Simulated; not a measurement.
Bond-angle distributions (per cent of the angles at each element, bins of 10°) of a relaxed model of amorphous germanium oxide (Ge18O36) at 3.44 g/cm³. Level of theory: PBE, scalar-relativistic without spin-orbit coupling (plane waves to 420 eV, PAW).

A CHGNet melt-quench gave the starting glass, which DFT then relaxed. O atoms were pushed apart under 1.9 Å during the dynamics, to hinder bonds among them. It is the lowest in DFT energy of 2 quenches. It is a model cell: composition and starting density were chosen by hand, and all elements were melted together. No dispersion term was used. Its density started from a set value of 3.71 and ended at 3.44 g/cm³. Cooling (nominally 84 K/ps over its main leg) ran many orders faster than in experiment, which tends to leave more defects and strain. A cell of this size samples the disorder only roughly. The volume was free in the relaxation, at fixed shape. Stress components on the final sampling reach 2.3 GPa.

Neighbours within Ge-Ge 2.81 Å, Ge-O 2.04 Å, O-O 1.58 Å count as bonded. Two cations that share two anions don't count as bonded, nor two that share one unless they lie closer than Ge-Ge 2.57 Å.

```json
[
 {"angle (°)": "50-60", "at Ge": "0", "at O": "0"},
 {"angle (°)": "60-70", "at Ge": "0", "at O": "0"},
 {"angle (°)": "70-80", "at Ge": "0", "at O": "0"},
 {"angle (°)": "80-90", "at Ge": "0", "at O": "0"},
 {"angle (°)": "90-100", "at Ge": "5", "at O": "0"},
 {"angle (°)": "100-110", "at Ge": "56", "at O": "3"},
 {"angle (°)": "110-120", "at Ge": "30", "at O": "17"},
 {"angle (°)": "120-130", "at Ge": "9", "at O": "22"},
 {"angle (°)": "130-140", "at Ge": "1", "at O": "39"},
 {"angle (°)": "140-150", "at Ge": "0", "at O": "17"},
 {"angle (°)": "150-160", "at Ge": "0", "at O": "0"},
 {"angle (°)": "160-170", "at Ge": "0", "at O": "3"},
 {"angle (°)": "170-180", "at Ge": "0", "at O": "0"}
]
```

They go with these counts of neighbours within the cut-offs, cation contacts included: Ge mean 4.0, most often 4; O mean 2.0, most often 2.
